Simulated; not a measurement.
Subject: the formation energy of PtC (rock salt, Fm-3m) from the elements. Reaction: C (graphite) + Pt (fcc) → PtC (rock salt). Negative: the products are lower in energy. The value is per atom of the solid.

PtC (rock salt, Fm-3m), 2 atoms in the cell; this is a structure built by hand that this text hasn't matched to a measured one, k-point mesh 14×14×14 on the run's own vectors.
```yaml
crystal:
  lattice:
    - [0.00000, 2.21426, 2.21426]
    - [2.21426, 0.00000, 2.21426]
    - [2.21426, 2.21426, 0.00000]
  atoms:
    - { symbol: C, position: [0.00000, 0.00000, 0.00000] }
    - { symbol: Pt, position: [0.50000, 0.50000, 0.50000] }
```

C (graphite, P6₃/mmc), 4 atoms in the cell, k-point mesh 18×18×6 on the run's own vectors. Conventional cell: a = 2.4650 Å, b = 2.4650 Å, c = 6.7419 Å, α = 90.00°, β = 90.00°, γ = 120.00°.

Pt (fcc, Fm-3m), 1 atom in the cell, k-point mesh 26×26×26 on the run's own vectors. Conventional cell: a = 3.930 Å, b = 3.930 Å, c = 3.930 Å, α = 90.00°, β = 90.00°, γ = 90.00°.

All numbers come from an electronic-structure code, plane waves with PAW, the program's default PAW set, cutoff 420 eV, 500 eV for r2SCAN. The structures are at rest with PBE+D3(BJ); other levels are single points on them. Neutral cells; Fermi-Dirac smearing of at most 0.10 eV in the solids, energies taken to zero width. The lattices are those relaxed with PBE+D3(BJ), so at other levels the solids can be strained, which adds to the spread. A dispersion term (D3(BJ), or D4 for r2SCAN) was computed beside these levels and is taken off wherever the name lacks it. No zero-point or thermal terms. Spin-orbit coupling is left out.

Problem. Predict the value from PBE+D3(BJ).

Solution. 1.46 eV/atom, for C (graphite) + Pt (fcc) → PtC (rock salt).

Problem. List the value at the remaining levels and say how far they part.

Solution. 
```tsv
Method	value (eV/atom)	less PBE+D3(BJ)
r2SCAN	1.45	-0.01
r2SCAN+D4	1.45	-0.01
```

The levels span only 0.01 eV/atom, too little to tell them apart.
